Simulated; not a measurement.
Starting structure for W on the 1x1 (110) surface of bcc Ta, one in a 2x2 cell, started at the site 'hollow Ta-Ta-Ta'.

```yaml
crystal:
  lattice:
    - [5.74873, 0.00000, 0.00000]
    - [-1.91624, 5.41995, 0.00000]
    - [0.00000, 0.00000, 26.50000]
  atoms:
    - { symbol: Ta, position: [0.25000, 0.25000, 0.37115] }
    - { symbol: Ta, position: [0.25000, 0.75000, 0.37115] }
    - { symbol: Ta, position: [0.75000, 0.25000, 0.37115] }
    - { symbol: Ta, position: [0.75000, 0.75000, 0.37115] }
    - { symbol: Ta, position: [0.00000, 0.00000, 0.45545] }
    - { symbol: Ta, position: [0.00000, 0.50000, 0.45545] }
    - { symbol: Ta, position: [0.50000, 0.00000, 0.45545] }
    - { symbol: Ta, position: [0.50000, 0.50000, 0.45545] }
    - { symbol: Ta, position: [0.25000, 0.25000, 0.54455] }
    - { symbol: Ta, position: [0.25000, 0.75000, 0.54455] }
    - { symbol: Ta, position: [0.75000, 0.25000, 0.54455] }
    - { symbol: Ta, position: [0.75000, 0.75000, 0.54455] }
    - { symbol: Ta, position: [0.00000, 0.00000, 0.62885] }
    - { symbol: Ta, position: [0.00000, 0.50000, 0.62885] }
    - { symbol: Ta, position: [0.50000, 0.00000, 0.62885] }
    - { symbol: Ta, position: [0.50000, 0.50000, 0.62885] }
    - { symbol: W, position: [0.18750, 0.31250, 0.73903] }
```

These are PBE (plane waves to 420 eV, PAW) values and carry that method's errors.

Model: 17-atom slab, 6.8 Å thick at the start under the adsorbate (thin: gaps and levels are the slab's own), 5x5x1 mesh, Fermi-Dirac 0.1 eV, dipole correction, 8 atoms held, the rest relaxed; held to the start's symmetry, so lower structures may exist; spin-polarised, no spin-orbit, no U, no dispersion correction. Held atoms (counted from 1): 1, 2, 3, 4, 5, 6, 7, 8.

Problem. Which atoms move most when this structure relaxes, how far, and what energy is gained?

Solution. the energy falls by 3.89 eV. The run ends with a moment of 0.0 μB a cell. At the end it is bonded to 4 Ta. In PBE it is, or lies within 0.03 eV of, the lowest of the starts that converged. Moves over a fifth of the largest (Å, atoms counted from 1):

| atom | Δx | Δy | Δz |
|---|---|---|---|
| W17 | 0.48 | -0.34 | -1.14 |
| Ta14 | 0.08 | -0.06 | 0.24 |

Path of the relaxation:

```json
[
 {"step": "1", "E − E_final (eV)": "3.888", "largest force component (eV/Å)": "2.674"},
 {"step": "2", "E − E_final (eV)": "3.121", "largest force component (eV/Å)": "3.238"},
 {"step": "4", "E − E_final (eV)": "1.443", "largest force component (eV/Å)": "3.671"},
 {"step": "5", "E − E_final (eV)": "0.748", "largest force component (eV/Å)": "2.127"},
 {"step": "7", "E − E_final (eV)": "0.127", "largest force component (eV/Å)": "0.567"},
 {"step": "8", "E − E_final (eV)": "0.017", "largest force component (eV/Å)": "0.241"},
 {"step": "10", "E − E_final (eV)": "0.001", "largest force component (eV/Å)": "0.031"},
 {"step": "11", "E − E_final (eV)": "0.000", "largest force component (eV/Å)": "0.014"}
]
```
